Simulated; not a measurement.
HgBr (I4/mmm, No. 139) was calculated with HSE06 (PAW).

Numerical settings: plane-wave cutoff 500 eV, 6×6×6 k mesh, gaussian smearing 0.02 eV, scalar-relativistic PAW data made under PBE.

Cell (relaxed at this level):

```
CELL_PARAMETERS angstrom
     -2.46482     2.46482     5.62833
      2.46482    -2.46482     5.62833
      2.46482     2.46482    -5.62833
ATOMIC_POSITIONS crystal
  Hg 0.88509 0.88509 0.00000
  Hg 0.11491 0.11491 0.00000
  Br 0.66003 0.66003 0.00000
  Br 0.33997 0.33997 0.00000
```

Q: Predict the band gap.

A: 
* **band gap**: 3.49 eV (on the SCF k mesh)

Note: the volume lies 14 % above that of the published cell.

Spin–orbit coupling is not included; with these elements it can move the gap by several tenths of an eV or more.

The result took roughly 70 core-minutes.

The program is an electronic-structure code.
